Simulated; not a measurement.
# Response to strain in SnS2

Take SnS₂ in the CdI2 type structure (space group P-3m1, No. 164; layered, stacked along the Cartesian z axis) as the base.

```
SnS2
1.0
    3.66087     0.00000     0.00000
   -1.83044     3.17041     0.00000
    0.00000     0.00000     5.96417
Sn S
1 2
Cartesian
  0.00000   0.00000   0.00000
  0.00000   2.11361   1.46450
  1.83044   1.05680   4.49966
```

Cartesian axes are those of the cell as printed.

Strains are applied to the cell and any free atomic positions relax; under biaxial strain the out-of-plane vector relaxes too.

Computed with r2SCAN+rVV10, PAW, 500 eV (scalar-relativistic without spin-orbit coupling).

Notes on the quantities. energy relative to the base: free energy F.

```json
[
 {"change": "base", "band gap": "1.76 eV", "smallest direct gap": "2.23 eV", "gap character": "indirect, Γ → L–M (33 % along)", "energy relative to the base": "0 meV/atom", "shortest interatomic distance": "2.571 Å"},
 {"change": "biaxial strain −2.00 %, plane normal [001], relaxed out of plane", "band gap": "1.80 eV", "smallest direct gap": "2.24 eV", "gap character": "indirect, k = (0, 0.100, 0.167) in the run's primitive reciprocal basis → L–M (33 % along)", "energy relative to the base": "–", "shortest interatomic distance": "2.552 Å"},
 {"change": "biaxial strain −1.95 %, plane normal [001], relaxed out of plane", "band gap": "1.80 eV", "smallest direct gap": "2.24 eV", "gap character": "indirect, k = (0, 0.100, 0.167) in the run's primitive reciprocal basis → L–M (33 % along)", "energy relative to the base": "–", "shortest interatomic distance": "2.552 Å"},
 {"change": "isotropic strain −2.15 %", "band gap": "1.78 eV", "smallest direct gap": "[?]", "gap character": "indirect, K–Γ (73 % along) → L–M (33 % along)", "energy relative to the base": "+15 meV/atom", "shortest interatomic distance": "2.546 Å"},
 {"change": "isotropic strain −1.71 %", "band gap": "1.77 eV", "smallest direct gap": "2.28 eV", "gap character": "indirect, K–Γ (73 % along) → L–M (33 % along)", "energy relative to the base": "+9.3 meV/atom", "shortest interatomic distance": "2.551 Å"},
 {"change": "uniaxial strain ε_xx = −5.64 %", "band gap": "1.41 eV", "smallest direct gap": "2.25 eV", "gap character": "indirect, Γ–M₂ (33 % along) → k = (-1/2, 0, 1/3) in the run's primitive reciprocal basis", "energy relative to the base": "+36 meV/atom", "shortest interatomic distance": "2.524 Å"},
 {"change": "uniaxial strain ε_xx = +4.16 %", "band gap": "1.42 eV", "smallest direct gap": "1.89 eV", "gap character": "indirect, Γ → k = (0, -1/2, 0.167) in the run's primitive reciprocal basis", "energy relative to the base": "+15 meV/atom", "shortest interatomic distance": "2.557 Å"},
 {"change": "uniaxial strain ε_yy = −3.01 %", "band gap": "1.64 eV", "smallest direct gap": "2.23 eV", "gap character": "indirect, k = (0.200, 0, 0.167) in the run's primitive reciprocal basis → k = (0, -1/2, 1/3) in the run's primitive reciprocal basis", "energy relative to the base": "[?]", "shortest interatomic distance": "2.534 Å"},
 {"change": "uniaxial strain ε_zz = +1.34 %", "band gap": "[?]", "smallest direct gap": "2.21 eV", "gap character": "indirect, k = (0.100, 0.100, 0) in the run's primitive reciprocal basis → L–M (33 % along)", "energy relative to the base": "[?]", "shortest interatomic distance": "2.572 Å"},
 {"change": "tensor shear ε_xy = +0.94 %", "band gap": "1.67 eV", "smallest direct gap": "2.21 eV", "gap character": "indirect, k = (0.100, 0.100, 0) in the run's primitive reciprocal basis → k = (-1/2, -1/2, 1/3) in the run's primitive reciprocal basis", "energy relative to the base": "+1.3 meV/atom", "shortest interatomic distance": "2.558 Å"}
]
```

Question: Complete the table.

Answer: 
- isotropic strain −2.15 %, smallest direct gap: 2.29 eV
- uniaxial strain ε_yy = −3.01 %, energy relative to the base: +9.4 meV/atom
- uniaxial strain ε_zz = +1.34 %, band gap: 1.81 eV
- uniaxial strain ε_zz = +1.34 %, energy relative to the base: +0.3 meV/atom

Whether these cells are dynamically stable was not tested. Labels are those of the standard path for the cell's own space group.
